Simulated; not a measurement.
# Effect of holes 1.0×10^22 cm⁻³ on WO3

The parent structure is WO₃ (space group Cmcm, No. 63; a = 5.454 Å, b = 5.474 Å, c = 7.460 Å; a cell from a computed database, its experimental status unchecked).

The change: 1.11 holes added to each cell, a density of 1.0×10^22 cm⁻³, with a uniform compensating background at fixed cell and a 300 K Fermi–Dirac width.

Calculations: unnamed code, PBEsol, PAW, cutoff 420 eV, no spin-orbit coupling. Γ-centred 12×12×7 mesh, Fermi–Dirac width 0.0259 eV.

```csv
quantity,base,changed,shift
gap between the host's bands,1.35 eV,1.60 eV,+0.25 eV
gap character,"indirect, Y → Γ","indirect, Y → Γ",–
Fermi level relative to the doped band's edge (positive inside the band; to 0.05 eV),–,+0.30 eV,–
```

Final structure:

```xyz
8
Lattice="2.7270 -2.7372 0.0000 2.7270 2.7372 0.0000 0.0000 0.0000 7.4603" Properties=species:S:1:pos:R:3 pbc="T T T"
W      2.7270    -0.3415     5.5953
W      2.7270     0.3415     1.8651
O      2.7270     0.0000     3.7302
O      2.7270     0.0000     0.0000
O      1.3581    -1.2276     1.8651
O      4.0958     1.2276     5.5953
O      1.3581     1.2276     5.5953
O      4.0958    -1.2276     1.8651
```
Cell charge +1.1137.

Charged cell with a jellium background: band edges are those of the host's band count, energies are not comparable with the neutral cell, and many-body gap narrowing is missing. Spin-orbit coupling, missing from the scalar runs, can matter with W. No phonon test of stability was made.
